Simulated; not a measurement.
Here is the system:

End structure of Al on the 1x1 (0001) surface of hexagonal WC (cut with top plane W), one in a 2x2 cell, started at the site 'over C at depth 1.4 Å':

```
CELL_PARAMETERS angstrom
      5.84411     0.00000     0.00000
     -2.92206     5.06115     0.00000
      0.00000     0.00000    28.00000
ATOMIC_POSITIONS crystal
  W  0.00000 0.00000 0.34912
  W  0.00000 0.50000 0.34912
  W  0.50000 0.00000 0.34912
  W  0.50000 0.50000 0.34912
  C  0.33333 0.16667 0.39763
  C  0.33333 0.66667 0.39763
  C  0.83333 0.16667 0.39763
  C  0.83333 0.66667 0.39763
  W  0.00000 0.00000 0.44911
  W  0.00000 0.50000 0.44911
  W  0.50000 0.00000 0.44911
  W  0.50000 0.50000 0.44911
  C  0.33333 0.16667 0.49995
  C  0.33363 0.66681 0.49988
  C  0.83319 0.16637 0.49988
  C  0.83319 0.66681 0.49988
  W  0.00018 0.00009 0.55095
  W  0.00000 0.50000 0.55077
  W  0.49991 0.00009 0.55095
  W  0.49991 0.49982 0.55095
  C  0.33333 0.16667 0.60267
  C  0.33129 0.66565 0.60187
  C  0.83435 0.16871 0.60187
  C  0.83435 0.66565 0.60187
  W  0.99624 0.99812 0.65129
  W  0.00000 0.50000 0.65122
  W  0.50188 0.99812 0.65129
  W  0.50188 0.50376 0.65129
  Al 0.33333 0.16667 0.72643
```

Slab: 29 atoms, 8.4 Å thick at the start under the adsorbate (thin: gaps and levels are the slab's own); k 6x6x1, smearing 0.1 eV, dipole-corrected; 12 atoms held, the rest relaxed; start symmetry kept, larger cells not searched; no spin, no spin-orbit, no U, no dispersion correction. At the end it is bonded to 3 W. In PBE it is, or lies within 0.03 eV of, the lowest of the starts that converged.

A negative adsorption energy means that the adsorbate is more stable on the surface than in its reference.

Q: Predict the change of the step from the bottom to the top vacuum level, against the clean slab from PBE run with an electronic-structure code.

A: -0.51 eV

Q: Give the work function of the top face at the level PBE.

A: 4.39 eV

Q: Predict the change of the work function from PBE.

A: -0.50 eV

Q: Predict the adsorption energy against an atom of fcc Al from PBE.

A: 0.31 eV
